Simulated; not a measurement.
Input and output of a zone-centre phonon calculation for CaAlSiH (P3m1, 4 atoms in the cell).

Level of theory: LDA (PW92), default PAW files made with PBE (plane waves).

```
CELL_PARAMETERS angstrom
      4.13085     0.00000     0.00000
     -2.06542     3.57742     0.00000
      0.00000     0.00000     4.68414
ATOMIC_POSITIONS crystal
  Ca 0.00000 0.00000 0.99992
  Al 0.66667 0.33333 0.45711
  Si 0.33333 0.66667 0.56589
  H  0.66667 0.33333 0.08378
```

Reference input (self-consistent single point, DFT, LDA (PW92), plane waves, default PAW files made with PBE): basis.ecutwfc = 420 eV; kpoints.mp_grid.grid = 7 7 5; hamiltonian.xc = lda; hamiltonian.pseudopotentials = {kind: paw} (the program's default PAW files); scf.occupations.method = fermi_dirac; scf.occupations.width = 0.01 eV. This run's input differs from it in these lines:

Input:
```diff
@@ -12,3 +12,3 @@
 basis:
-  ecutwfc: 420.0 eV
+  ecutwfc: 210.0 eV
 kpoints:
@@ -19,7 +19,7 @@
 scf:
-  occupations: { method: fermi_dirac, width: 0.01 eV }
-output:
-  forces: true
-  eigenvalues: true
-  stress: true
+  occupations: { method: fixed }
+phonons:
+  method: dfpt
+  dielectric: true
+  rigid_motions: translations
```

Log, with long lists cut:

```
SCF iter   1: F=—  HF=-2909.986703 eV  |F-HF|=—  |Δ(HF+E_count)|=         —  Δρ=1.82e-2  dr2=1.01e-1  ethr=1.77e-3  ⟨swp⟩=4.8  Hψ=4984  notcnv=0  defer=93
all-band conjugate gradients solve this SCF's bands
preconditioner: auto → none
SCF iter   2: F=—  HF=-2909.939947 eV  |F-HF|=—  |Δ(HF+E_count)|=   4.68e-2  Δρ=6.54e-3  dr2=1.10e-2  ethr=5.64e-4  ⟨swp⟩=2.0  Hψ=2315  notcnv=0  defer=130
SCF iter   3: F=—  HF=-2909.936588 eV  |F-HF|=—  |Δ(HF+E_count)|=   3.36e-3  Δρ=1.71e-3  dr2=1.48e-3  ethr=6.09e-5  ⟨swp⟩=3.3  Hψ=1755  notcnv=0  defer=143
   [... lines left out ...]
SCF iter   6: F=—  HF=-2909.936171 eV  |F-HF|=—  |Δ(HF+E_count)|=   2.93e-6  Δρ=2.29e-5  dr2=3.24e-7  ethr=2.64e-8  ⟨swp⟩=2.8  Hψ=1456  notcnv=0  defer=9
SCF iter   7: F=—  HF=-2909.936171 eV  |F-HF|=—  |Δ(HF+E_count)|=   3.41e-7  Δρ=6.54e-6  dr2=3.08e-8  ethr=1.80e-9  ⟨swp⟩=2.6  Hψ=1404  notcnv=0  defer=3
SCF iter   8: F=—  HF=-2909.936171 eV  |F-HF|=—  |Δ(HF+E_count)|=   4.71e-9  Δρ=9.11e-7  dr2=3.36e-10  ethr=1.71e-10  ⟨swp⟩=2.5  Hψ=1347  notcnv=0  defer=3
SCF iter   9: F=-2909.936171 eV  HF=-2909.936171 eV  |F-HF|=4.09e-12  |Δ(HF+E_count)|=  6.91e-11  Δρ=1.96e-7  dr2=1.38e-11  ethr=1.00e-12  ⟨swp⟩=7.6  Hψ=5583  notcnv=0
SCF 1 converged in 9 iterations: F = -2909.936171 eV  dr2 = 1.38e-11
DFPT response loops at Γ: preconditioner auto → Resta (q_TF=auto, 2.180 Å⁻¹)  ε∞=11.9 (no band partly filled) …
── the response to a field inside a basis, on 10×10×8 k-points: an SCF that follows is theirs, and a resumed run solves both again ──
Crystal: 4 atoms, lattice volume = 69.221 Å³
Bands: 10, of which v1, the nominal top of the filled ones, is band 9 counted from 1 (8 counted from 0)
k-points: 220 of 800 (irreducible under 2 space group operations, time reversal used)
Initial density: handed on by an earlier stage of this run
   [... lines left out ...]
WARN: field response: ε∞ stands inside a basis, on 10×10×8 points …
Free energy (F): -2909.936171 eV
Fermi energy:    6.678664 eV
   [... lines left out ...]
        188.35      1             1.6532
   [... 6 lines left out ...]
  optical modes at Γ + LO–TO along q̂ = [0.0000, 0.0000, 1.0000]:
      ω (cm⁻¹)  modes    IR ((D/Å)²/amu)
        176.41      2             5.9794
        215.98      1             7.2637
        247.32      1             0.5079
        443.47      2            27.0433
        726.06      2            89.5114
       1354.41      1            62.8295
```

The run's two SCFs took 16 iterations in all, 9 of them in the first. 

Summary of the result:
- Free energy E − TS (on the zero of these files): -2909.9362 eV
- Top of the valence band (on the code's own zero): 6.68 eV
- Gap on the k-point mesh: 0.42 eV
- Zone-centre frequencies (cm⁻¹; negative means imaginary): 0, 0, 0, 169, 176, 176, 246, 443, 443, 726, 726, 1303
- ε∞, from a field response solved on 10×10×8 k-points, denser than the input's 7×7×5, with the susceptibility summed on 16×16×12 (xx, yy, zz): 15.8, 15.8, 13.9
- Born charges from the same field response (mean of the diagonal, e): Ca 2.31, Al 1.93, Si -2.75, H -1.50

The starting cell comes from a database of computed structures (which also holds hypothetical and non-ambient phases and stackings), without a prior relaxation at this level. Its lattice was rescaled by up to half a per cent. The cutoff lies below the one recommended for these files. The frequencies listed for the zone centre hold no LO-TO term.

Cost on one core of a shared machine: roughly 6 min.
